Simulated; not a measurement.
Functionals compared on N on the 1x1 (101) (indexed on the two-atom tetragonal cell) surface of TiAl (cut with top plane Al + Ti), one in a 2x1 cell, started at the site 'hollow Al-Ti-Ti over Al at depth 2.4 Å', in the program (plane waves, PAW). The structure was relaxed with PBE; the other rows are single points on it, each with its references at the same level. Cutoff 420 eV (500 eV for r2SCAN).

Model: 17-atom slab, 7.1 Å thick at the start under the adsorbate (thin: gaps and levels are the slab's own), 5x6x1 mesh, Fermi-Dirac 0.1 eV, dipole correction, 8 atoms held, the rest relaxed; held to the start's symmetry, so lower structures may exist; no spin, no spin-orbit, no U, no dispersion correction. At the end it is bonded to Al + 2 Ti. In PBE this state lies 0.07 eV over the lowest of the starts that converged ('bridge Ti-Ti (span 2.8 Å)'). These notes are the PBE run's. Adsorption energies are against ½ N2(g). A negative adsorption energy means that the adsorbate is more stable on the surface than in its reference.

| functional | adsorption energy (eV) | work function of the top face (eV) | change of the work function (eV) | rough cost of the single point |
|---|---|---|---|---|
| PBE | -1.89 | 4.85 | 0.55 | – |
| RPBE | -1.63 | 4.73 | 0.53 | very roughly 40 core-seconds |
| r2SCAN | -2.19 | 4.93 | 0.56 | about 90 core-seconds (a rough figure) |

The program is a code for electronic structure.
